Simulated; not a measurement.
A15 V3Si (cubic form, which distorts at low temperature), treated with r²SCAN+rVV10 (PAW).

Settings: plane-wave cutoff 560 eV, 12×12×12 k mesh, Fermi–Dirac smearing 0.05 eV, no spin polarisation, scalar-relativistic PAW data made under PBE.

Cell (relaxed at this level):

```cif
data_Si2V6
_chemical_formula_sum 'V6 Si2'
_space_group_name_H-M_alt 'P 1'
_space_group_IT_number 1
_cell_length_a 4.66829
_cell_length_b 4.66829
_cell_length_c 4.66829
_cell_angle_alpha 90.000
_cell_angle_beta 90.000
_cell_angle_gamma 90.000
loop_
_space_group_symop_operation_xyz
  'x, y, z'
loop_
_atom_site_label
_atom_site_type_symbol
_atom_site_fract_x
_atom_site_fract_y
_atom_site_fract_z
_atom_site_occupancy
V1 V 0.25000 0.00000 0.50000 1
V2 V 0.50000 0.25000 0.00000 1
V3 V 0.50000 0.75000 0.00000 1
V4 V 0.75000 0.00000 0.50000 1
V5 V 0.00000 0.50000 0.75000 1
V6 V 0.00000 0.50000 0.25000 1
Si1 Si 0.50000 0.50000 0.50000 1
Si2 Si 0.00000 0.00000 0.00000 1
```

Give the computed bulk modulus B0 and pressure derivative B′ of the bulk modulus.


- bulk modulus B0: 208 GPa
- pressure derivative B′ of the bulk modulus: 3.9

The run finds no gap.

Measured, for comparison: bulk modulus 171 GPa (300 K, not corrected to a static lattice, our sources range from 171 to 176; as tabulated in Lu and Klein (1997), arXiv:cond-mat/9704251). Computed (rounded) less measured: bulk modulus +22 % (+18 % to +22 % over the range).

Note: symmetry holds this phase in the static calculation, where it need not be a minimum.

Static lattice: no zero-point or thermal effects.

It cost about 11 core-minutes (a rough figure) of CPU time.
